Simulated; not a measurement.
# GeSe, response to strain and stress

The parent structure is GeSe in the GeS type structure (space group Pnma, No. 62; a = 10.520 Å, b = 3.824 Å, c = 4.142 Å; layered, stacked along the Cartesian x axis). Axes: x, y, z lie along a, b, c of the conventional cell.

Strains are applied to the cell and any free atomic positions relax; under biaxial strain the out-of-plane vector relaxes too; under stress the whole cell relaxes.

All numbers come from PBEsol-D3(BJ), without spin-orbit coupling, earlier PAW set.

Candidates:
(a) uniaxial stress, 1 GPa tension along x
(b) isotropic strain +0.61 %
(c) biaxial strain −0.80 %, plane normal [001], relaxed out of plane
(d) biaxial strain −1.92 %, plane normal [001], relaxed out of plane
(e) isotropic strain +2.34 %

Before the change:

The band gap is 0.11 eV.

**Question.** Order them by band gap, highest first.

**Answer.** (e) isotropic strain +2.34 % (0.49 eV), (d) biaxial strain −1.92 %, plane normal [001], relaxed out of plane (0.29 eV), (b) isotropic strain +0.61 % (0.21 eV), (c) biaxial strain −0.80 %, plane normal [001], relaxed out of plane (0.16 eV), (a) uniaxial stress, 1 GPa tension along x (zero)

Beyond what the load breaks, stability against distortions was not tested. The final runs are not spin-polarised. Gaps under 0.05 eV, about the width of the smearing, are given as zero. The D3 term's C6 switches between coordination references near this geometry, which can add small steps to energies. A zero or small gap of GeSe can be the functional's error rather than a property of the material.
